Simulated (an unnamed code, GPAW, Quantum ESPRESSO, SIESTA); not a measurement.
# CdSe (P6_3mc, 8 atoms in the cell) computed with different codes at matched settings

Self-consistent single point.

```
CdSe
1.0
    4.36315     0.00000     0.00000
   -2.18157     3.77860     0.00000
    0.00000     0.00000    14.28382
Cd Se
4 4
Cartesian
  0.00000   0.00000   0.00000
  0.00000   0.00000   7.14191
  2.18158   1.25953  10.71544
  0.00000   2.51906   3.57353
  0.00000   0.00000  11.60075
  0.00000   0.00000   4.45884
  2.18158   1.25953   8.04593
  0.00000   2.51906   0.90402
```

Shared settings, as the unnamed code writes them: kpoints.mp_grid.grid = 1 1 1; scf.occupations.method = gaussian; scf.occupations.width = 0.136 eV. Potentials and cutoffs stand in the table.

```
code                                                                                                                                model  pressure (GPa)  largest force (eV/Å)       cutoff
----------------  -----------------------------------------------------------------------------------------------------------------------  --------------  --------------------  -----------
SIESTA            GGA PBE, numerical atomic orbitals DZP, PseudoDojo PBE standard norm-conserving potentials (rewritten from UPF to PSML)           18.38                 2.087  grid 350 Ry
GPAW                                                                                         PBE, GPAW PAW datasets PBE (gpaw-data 1.0.1)           18.32                 2.299       600 eV
Quantum ESPRESSO                                                                           PBE, GBRV 1.5 ultrasoft (PBE) pseudopotentials           18.89                 2.341        40 Ry
unnamed                                                                                                            PBE, default PAW files           18.34                 2.269       420 eV
```

Size of the force on each atom (eV/Å): Sizes of forces hide their directions.

| code | Cd1 | Cd2 | Cd3 | Cd4 | Se5 | Se6 | Se7 | Se8 |
|---|---|---|---|---|---|---|---|---|
| SIESTA | 2.034 | 2.034 | 2.051 | 2.051 | 2.001 | 2.001 | 2.087 | 2.087 |
| GPAW | 2.268 | 2.268 | 2.223 | 2.223 | 2.196 | 2.196 | 2.299 | 2.299 |
| Quantum ESPRESSO | 2.313 | 2.313 | 2.265 | 2.265 | 2.237 | 2.237 | 2.341 | 2.341 |
| unnamed code | 2.240 | 2.240 | 2.196 | 2.196 | 2.167 | 2.167 | 2.269 | 2.269 |

The spread over the programs that give each value: pressure within 0.57 GPa; largest force within 0.254 eV/Å.

SIESTA uses small atom-centred bases, whose incompleteness enters pressures, forces and empty levels differently from a plane-wave cutoff. The unnamed code's pressure is given at a fixed set of plane waves, as the other plane-wave codes print theirs; with its correction for the finite basis it is 18.37 GPa. In the force vectors, SIESTA (by 0.235) lies more than 0.08 eV/Å from the median of the plane-wave programs.

On the base mesh (4 4 1) the same programs gave: the unnamed code pressure 0.52 GPa; Quantum ESPRESSO pressure 0.55 GPa; GPAW pressure 0.36 GPa; SIESTA pressure 0.73 GPa.

The largest force on that mesh is only about 0.09 eV/Å (GPAW and SIESTA). The high pressures and large forces in the tables are thus artefacts of sampling Γ alone, not properties of this crystal: the tables only compare the programs at equal settings.

The starting cell was generated: these elements placed on a structure prototype, without a prior relaxation; it need not be a known phase or ordering of this composition.

Left out of this page: CP2K (on another mesh).

Keys are those of the unnamed code.
